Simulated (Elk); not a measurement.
## Elk run on KF (I4mm, 2 atoms in the cell): self-consistent single point

Computed with PBE, all-electron FP-LAPW, Elk's shipped species files, default APW+lo basis (Elk).

Input as run:

```
tasks
  0

xctype
  20

rgkmax
  7.0

stype
  3

swidth
  0.00183747

avec
    0.0000000000    5.0802924703    5.0802924703
    5.0802924703    0.0000000000    5.0802924703
    5.0802924703    5.0802924703    0.0000000000

sppath
  'species/'

atoms
  2   : nspecies
  'K.in'   : spfname
  1   : natoms; atposl, bfcmt below
  0.0092990000  0.0092990000  -0.0092990000    0.0 0.0 0.0
  'F.in'   : spfname
  1   : natoms; atposl, bfcmt below
  0.5000000000  0.5000000000  0.5000000000    0.0 0.0 0.0

ngridk
  4 4 4
```

The program printed (abridged):

```
│ Elk code version 10.2.4 │

All units are atomic (Hartree, Bohr, etc.)

│ Ground-state run starting from atomic densities │

Lattice vectors :
   0.000000000       5.080292470       5.080292470
   5.080292470       0.000000000       5.080292470
   5.080292470       5.080292470       0.000000000

Unit cell volume      :    262.2383122
Brillouin zone volume :   0.9458961634

Muffin-tin inner radius fraction :   0.1000000000E-01

Nuclei treated as point charges

Species :    1 (K)
 parameters loaded from : K.in
 name : potassium
 nuclear charge    :   -19.00000000
 electronic charge :    19.00000000
 atomic mass :    71271.84084
 muffin-tin radius :    2.400000000
 number of radial points in muffin-tin :    497
 atomic positions (lattice), magnetic fields (Cartesian) :
   1 :   0.00000000  0.00000000  0.00000000    0.00000000  0.00000000  0.00000000

Species :    2 (F)
 parameters loaded from : F.in
 name : fluorine
 nuclear charge    :   -9.000000000
 electronic charge :    9.000000000
 atomic mass :    34631.97042
 muffin-tin radius :    2.000000000
 number of radial points in muffin-tin :    297
 atomic positions (lattice), magnetic fields (Cartesian) :
   1 :   0.49070100  0.49070100  0.50929900    0.00000000  0.00000000  0.00000000

Total number of atoms per unit cell :    2

Spin treatment :
 spin-unpolarised

Number of Bravais lattice symmetries :   48
Number of crystal symmetries         :    8
Crystal has no inversion symmetry
Complex Hermitian eigensolver will be used

k-point grid :      4     4     4
k-point offset :    0.000000000       0.000000000       0.000000000
k-point set is reduced with full crystal symmetry group
Total number of k-points :       18

Muffin-tin radius times maximum |G+k| :    7.000000000
 using average radius
Maximum |G+k| for APW functions       :    3.181818182
Maximum (1/2)|G+k|²                   :    5.061983471
Maximum |G| for potential and density :    12.00000000
 potential will be trimmed for |G| > 2 gkmax
Constant for pseudocharge density :    7
Radial integration step length :    4

G-vector grid sizes :     28    28    28
Number of G-vectors :     7727

Maximum angular momentum used for
 APW functions                      :    8
 outer part of muffin-tin           :    6
 inner part of muffin-tin           :    1

Total nuclear charge    :   -28.00000000
Total core charge       :    12.00000000
Total valence charge    :    16.00000000
Total excess charge     :    0.000000000
Total electronic charge :    28.00000000

Effective Wigner radius, rₛ :    1.307624855

Number of empty states         :    8
Total number of valence states :   16
Total number of core states    :   12

Total number of local-orbitals :   16

Exchange-correlation functional :     20     0     0
 Perdew-Burke-Ernzerhof, Phys. Rev. Lett. 77, 3865 (1996)
 gradient requirement :    1
 generalised gradient approximation (GGA)

Smearing type :    3
 Fermi-Dirac
Smearing width :   0.1837470000E-02
Effective electronic temperature (K) :    580.2271348

Mixing type :    3
 Broyden mixing, J. Phys. A: Math. Gen. 17, L317 (1984)

Kohn-Sham potential initialised from atomic data

│ Self-consistent loop started │
│ Loop number : 1 │
 total energy                :     -706.625159956
│ Loop number : 2 │
 total energy                :     -706.552235272
RMS change in Kohn-Sham potential (target) :    1.069693608     (  0.1000000000E-05)
Absolute change in total energy (target)   :   0.7292468368E-01 (  0.1000000000E-03)
│ Loop number : 3 │
 total energy                :     -706.419021478
RMS change in Kohn-Sham potential (target) :    1.029426685     (  0.1000000000E-05)
Absolute change in total energy (target)   :   0.1514449656     (  0.1000000000E-03)
│ Loop number : 4 │
 total energy                :     -704.007731054
RMS change in Kohn-Sham potential (target) :   0.4501895554     (  0.1000000000E-05)
Absolute change in total energy (target)   :    2.449151665     (  0.1000000000E-03)
│ Loop number : 5 │
 total energy                :     -702.864260456
RMS change in Kohn-Sham potential (target) :   0.1473340220     (  0.1000000000E-05)
Absolute change in total energy (target)   :    1.755758514     (  0.1000000000E-03)
│ Loop number : 6 │
 total energy                :     -702.156347622
RMS change in Kohn-Sham potential (target) :   0.3496513774E-01 (  0.1000000000E-05)
Absolute change in total energy (target)   :    1.146852463     (  0.1000000000E-03)
│ Loop number : 7 │
 total energy                :     -702.158386317
RMS change in Kohn-Sham potential (target) :   0.1343962346E-01 (  0.1000000000E-05)
Absolute change in total energy (target)   :   0.2846744204     (  0.1000000000E-03)
│ Loop number : 8 │
 total energy                :     -702.211868381
RMS change in Kohn-Sham potential (target) :   0.9072191122E-02 (  0.1000000000E-05)
Absolute change in total energy (target)   :   0.1768654144E-01 (  0.1000000000E-03)
│ Loop number : 9 │
 total energy                :     -702.223050907
RMS change in Kohn-Sham potential (target) :   0.8347493865E-03 (  0.1000000000E-05)
Absolute change in total energy (target)   :   0.6760890637E-02 (  0.1000000000E-03)
│ Loop number : 10 │
 total energy                :     -702.210705926
RMS change in Kohn-Sham potential (target) :   0.1092382211E-03 (  0.1000000000E-05)
Absolute change in total energy (target)   :   0.1065475774E-01 (  0.1000000000E-03)
│ Loop number : 11 │
 total energy                :     -702.208818466
RMS change in Kohn-Sham potential (target) :   0.5140541879E-04 (  0.1000000000E-05)
Absolute change in total energy (target)   :   0.4551149561E-02 (  0.1000000000E-03)
│ Loop number : 12 │
 total energy                :     -702.208654919
RMS change in Kohn-Sham potential (target) :   0.1062661067E-04 (  0.1000000000E-05)
Absolute change in total energy (target)   :   0.1301334114E-02 (  0.1000000000E-03)
│ Loop number : 13 │
 total energy                :     -702.208641524
RMS change in Kohn-Sham potential (target) :   0.4027250950E-05 (  0.1000000000E-05)
Absolute change in total energy (target)   :   0.3387292062E-03 (  0.1000000000E-03)
│ Loop number : 14 │
 total energy                :     -702.208641890
RMS change in Kohn-Sham potential (target) :   0.7719486450E-06 (  0.1000000000E-05)
Absolute change in total energy (target)   :   0.8431647211E-04 (  0.1000000000E-03)
Convergence targets achieved

│ Loop number : 15 │

Energies :
 Fermi                       :    -0.175581882928E-01
 sum of eigenvalues          :     -398.041586387
 electron kinetic            :      706.041961356
 core electron kinetic       :      645.781097020
 Coulomb                     :     -1364.26036072
 Coulomb potential           :     -1047.28753271
 nuclear-nuclear             :     -100.215992786
 electron-nuclear            :     -1480.80120315
 Hartree                     :      216.756835224
 Madelung                    :     -840.616594362
 xc potential                :     -56.7960150365
 exchange                    :     -42.9423297330
 correlation                 :     -1.04791592999
 electron entropic           :    -0.449462734249E-11
 total energy                :     -702.208645023

Density of states at Fermi energy :   0.5442521603E-07
 (states/Hartree/unit cell)

Estimated indirect band gap :   0.2281569048
 from k-point      1 to k-point      1
Estimated direct band gap   :   0.2281569048
 at k-point      1

Charges :
 core                        :    12.00000000
 valence                     :    16.00000000
 interstitial                :    1.357638218
 muffin-tins (core leakage)
  species :    1 (K)
   atom    1                 :    17.62362317     (  0.1142737442E-06)
  species :    2 (F)
   atom    1                 :    9.018738611     ( -0.3153477479E-11)
 total in muffin-tins        :    26.64236178
 total calculated charge     :    28.03354789
 total charge                :    28.00000000
 error                       :   0.3354789171E-01

│ Self-consistent loop stopped │
```

The run converged in 15 iterations. The count includes the last loop, which Elk runs after its targets are met.

The starting cell has typed, rounded lattice constants, without a prior relaxation at this level. Its lattice was rescaled by up to half a per cent. One atom was moved a little off its site on purpose. Values depend on the basis (sphere radii, cutoffs, local orbitals), which need not be converged.
